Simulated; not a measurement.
```xyz
32
Lattice="7.4274 0.0034 0.0006 -3.7107 6.4266 -0.0015 0.0010 -0.0022 12.0731" Properties=species:S:1:pos:R:3 pbc="T T T"
Zn     0.0228     2.1122     0.0194
Zn    -0.0267     1.9802     5.8952
Zn    -1.8691     5.3702    -0.0096
Zn    -1.8363     5.5429     6.1912
Zn     3.7016     2.1297     0.0924
Zn     3.7152     1.9696     6.1291
Zn     1.8828     5.3494    -0.0828
Zn     1.8464     5.5727     5.9452
Zn     1.8762     1.0493     3.4344
Zn     2.0237     0.9944     8.8377
Zn     0.0006     4.2976     3.0154
Zn    -0.1842     4.3713     8.8647
Zn     5.5664     1.0727     3.3209
Zn     5.3734     1.1919     8.9279
Zn     3.7315     4.2893     3.1213
Zn     3.8685     4.2167     8.7745
S      0.0302     2.0811     2.4021
S     -0.0106     2.1044     8.1964
S     -1.8699     5.4163     2.3134
O     -1.8384     5.3903     8.2306
S      3.6951     2.1041     2.4320
O      3.7117     2.0776     8.1667
S      1.8863     5.3915     2.2786
S      1.8406     5.3907     8.2533
O      1.8847     1.0409     5.4594
S      1.8933     1.0706    11.1899
S     -0.0225     4.3129     5.3257
S     -0.0182     4.2679    11.2348
O      5.5556     1.0783     5.3425
S      5.5510     1.1029    11.2647
S      3.7471     4.2742     5.4517
S      3.7531     4.2342    11.1606
```

The mixing enthalpy is taken against the end members in the wurtzite type (which need not be the stable form of ZnS), relaxed in the same cell and mesh.

Computed with PBE (plane waves to 420 eV, PAW). Scalar-relativistic, without spin–orbit coupling; PBE gaps are too small against experiment. Its k-point mesh 4×4×2, Fermi–Dirac width 0.01 eV.

Task: Give the composition and order of this alloy cell, and its volume, bond lengths, mixing enthalpy and gap.

Result: A 32-atom cell of Zn(O,S) started in the wurtzite structure, site fractions O 0.250, S 0.750, short-range order +0.06 among the nearest mixed sites (0 is random, a negative value favours unlike neighbours), space group P1 at the end.
The volume per atom comes out as 18.01 Å³. The S–Zn bonds (within 1.22 times the sum of covalent radii) is 2.336 Å on average, from 2.290 to 2.405 (48). The O–Zn bonds (within 1.22 times the sum of covalent radii) comes out as 2.098 Å on average, from 2.022 to 2.229 (16) and the mixing enthalpy per site of the mixed sublattice is 148 meV. The departure of the mean lattice parameter from Vegard's line comes out as under 0.15 %, inside the noise of the relaxations and the PBE gap over the mesh and listed points off it is 0.79 eV. The gap bowing from this cell (PBE) is 5.1 eV.
